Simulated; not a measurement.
Defect: interstitial H in bixbyite In2O3, charge state +1. The step: a direct jump of one H atom; the atom moves 2.02 Å along (0.15, 0.10, 0.07) of the unit cell; the moving atom starts with neighbours O at 1.00, O at 1.79 Å and ends with In at 2.16; O at 0.98, O at 2.03 Å. DFT values are from the program (plane-wave PAW, 420 eV unless said) in a cell of 80 host sites, spin-restricted, static, with no finite-size correction. The charge state is imposed; whether it is stable for some Fermi level was not computed. Sites that were not tried may lie lower. For the PBE band: the saddle point's order was not checked.

```json
[
 {"Level": "PBE, one k-point at (0.250, 0.250, 0.250), band relaxed", "Forward barrier (eV)": "0.71", "Cost of the band or of the saddle's single point": "around 3 core-hours (rough)"},
 {"Level": "PBE, a 2×2×2 k-point mesh shifted by half a step, same geometries", "Forward barrier (eV)": "0.72", "Cost of the band or of the saddle's single point": "around 5 core-minutes (rough)"},
 {"Level": "r2SCAN at 500 eV, one k-point at (0.250, 0.250, 0.250), same geometries", "Forward barrier (eV)": "0.70", "Cost of the band or of the saddle's single point": "very roughly 4 core-minutes"}
]
```

The program is a first-principles code.
